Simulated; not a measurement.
**Pressure series in BN**

The reference is BN in the h-BN type structure (space group P6_3/mmc, No. 194; a = 2.506 Å, c = 6.615 Å).

Cell and atoms are relaxed at each pressure.

The values are results of an electronic-structure code, PBE-D3(BJ), PAW, cutoff 420 eV, scalar-relativistic without spin-orbit coupling, not measurements.

Candidates:
(a) P = 4.2 GPa
(b) P = 60 GPa
(c) P = 9 GPa
(d) P = 30 GPa

Base values:

The C/a ratio is 2.639.

### Question
Order them by c/a ratio, highest first.

### Answer
(a) P = 4.2 GPa (2.426), (c) P = 9 GPa (2.305), (d) P = 30 GPa (2.052), (b) P = 60 GPa (1.895)

Relaxations keep the symmetry of their start, so a distortion to a lower symmetry or another phase is not found. So far from ambient conditions the real material may have changed phase.
